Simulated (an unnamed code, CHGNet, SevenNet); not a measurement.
**Cubic perovskite RbCdF3: lattice parameter a by level of theory**

No measured value is used here.

```tsv
level (code)	value (Å)
CHGNet 0.3.0 (CHGNet)	4.507
SevenNet-0 (SevenNet)	4.508
SevenNet-l3i5 (SevenNet)	4.502
LDA (unnamed code)	4.328
PBE (unnamed code)	4.494
PBEsol (unnamed code)	___
HSE06 (unnamed code)	___
```

Question: Fill in the missing entries.

Answer: 
- PBEsol (unnamed code), value (Å): 4.411
- HSE06 (unnamed code), value (Å): 4.445

CHGNet 0.3.0, SevenNet-0, SevenNet-l3i5, LDA, PBE, PBEsol, HSE06: the relaxation could not lower the start's symmetry, so the cell can be a saddle point above a distorted one. Cutoffs and k meshes differ between the levels. The unnamed code's density-functional and Hartree–Fock values are scalar-relativistic unless marked +SOC, with PAW data made under PBE.

Machine-learned potentials (CHGNet 0.3.0, SevenNet-0, SevenNet-l3i5) are trained on DFT data, which may include these solids.
